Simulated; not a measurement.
Start from an 8-atom supercell of TiAl (space group P4/mmm, No. 123; a = 2.824 Å, c = 4.071 Å) at its relaxed geometry.

The values are results of PBE, no SOC, not measurements.

Before the change:

The mean distance from the defect site to its nearest host atoms is 2.82 Å and the pressure is 0.0 GPa.

Modification: a neutral Y on a Ti site, atoms relaxed at fixed cell, starting from a slightly rattled geometry.

Q: Estimate the effect on the largest displacement of a host atom from its site in the perfect cell, mean distance from the defect site to its nearest host atoms and pressure.

A: The largest displacement of a host atom from its site in the perfect cell comes out as 0.00 Å; the mean distance from the defect site to its nearest host atoms remains 2.82 Å; the pressure goes from zero to 11.2 GPa.

In so small a cell the defect repeats every few ångströms: this is an ordered compound, not a dilute defect. With Y in place every atom sits on a site fixed by symmetry (I4/mmm), so the rattled atoms return to their ideal positions and the misfit of the larger Y shows only as pressure. In a larger cell the neighbours could move outwards. The final runs are not spin-polarised. The defect cell is not spin-polarised.
